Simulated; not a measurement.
# A direct hop of interstitial Cu in CaS (Fm-3m), charge state +1

Defect migration in CaS (Fm-3m): interstitial Cu, charge state +1. Calculation: PBE, PAW (plane waves to 420 eV).

Cell of 64 host sites held at the relaxed PBE lattice; the Γ point alone; Fermi-Dirac width 0.01 eV, spin-restricted; finite-size errors left in. Energies are static. The charge state is imposed; whether it is stable for some Fermi level was not computed. Sites that were not tried may lie lower.

Barriers: single points on a 2×2×2 k-point mesh shifted by half a step at the bands' geometries.

```json
[
 {"Route": "Cu moves alone to another site", "Start site over the lowest site run (eV)": "0.00", "Hop (Å)": "2.85", "Forward barrier (eV)": "0.94", "Backward barrier (eV)": "0.94", "Neighbours at the start": "4 Ca at 2.75; 4 S at 2.36 Å", "Neighbours at the saddle": "2 Ca at 2.57; 2 S at 2.11 Å", "Saddle order": "first order", "Forward, on the band's own sampling (eV)": "0.92"}
]
```

Paths come from nudged elastic bands with a climbing image.
